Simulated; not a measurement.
N_O in corundum: one set of geometries, relaxed with PBE, evaluated (PAW, plane waves to 420 eV, 500 eV under r2SCAN) with PBE, r2SCAN.

Cell and caveats: 120-site cell; 2×2×2 Γ-centred k-points; start: the O site; charged states image-corrected; not converged in cell size; flagged in the runs: a host whose relaxation on this sampling wasn't shown to rest, a strain field that reaches the edge of the cell.

```tsv
quantity	PBE	r2SCAN
host gap (eV)	5.85	6.73
ε(0/−1) above the VBM (eV)	1.73	2.18
neutral formation energy against N2 molecule in a box, O2 molecule in a box (eV)	5.51	5.52
largest moment on one atom at charge 0 (μB)	0.55	0.59
```

PBE narrows the gap by 0.88 eV against r2SCAN, the highest level run, and puts the (0/−1) level 0.45 eV closer to the valence-band maximum.

The program is a code for electronic structure.
